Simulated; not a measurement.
PtSe2 under a change: isotropic strain −2.00 %

Consider PtSe₂ in the CdI2 type structure (space group P-3m1, No. 164; a = 3.7385 Å, c = 4.6350 Å; layered; relaxed with 0.1 eV smearing).

Now apply this change: every lattice vector is shortened by 2.00 %, atoms relaxed at fixed cell.

Calculations: unnamed code, PBEsol-D3(BJ), PAW, cutoff 420 eV, no SOC. k-mesh 18×18×13 (Γ-centred); smearing 0.1 eV (Fermi–Dirac).

```json
[
 {"quantity": "volume per atom", "base": "18.70 Å³", "changed": "17.60 Å³", "shift": "-1.10 Å³"},
 {"quantity": "shortest interatomic distance", "base": "4.724 bohr", "changed": "4.672 bohr", "shift": "-0.052 bohr"},
 {"quantity": "energy relative to the base (free energy F)", "base": "0 meV/atom", "changed": "+23 meV/atom", "shift": "+23 meV/atom"},
 {"quantity": "pressure (mean of the normal stresses, compression positive)", "base": "0.0 GPa", "changed": "7.2 GPa", "shift": "+7.2 GPa"},
 {"quantity": "band gap", "base": "zero", "changed": "zero", "shift": "–"},
 {"quantity": "largest internal atomic displacement", "base": "–", "changed": "0.044 Å", "shift": "–"}
]
```

Final structure:

```
CELL_PARAMETERS angstrom
      3.66376     0.00000     0.00000
     -1.83188     3.17291     0.00000
      0.00000     0.00000     4.54234
ATOMIC_POSITIONS crystal
  Pt 0.00000 0.00000 0.00000
  Se 0.33333 0.66667 0.28167
  Se 0.66667 0.33333 0.71833
```

Cost of the whole job for the changed cell (relaxation, final SCF and bands): roughly 90 core-seconds.

Stability against distortions was not tested. The final runs are not spin-polarised.
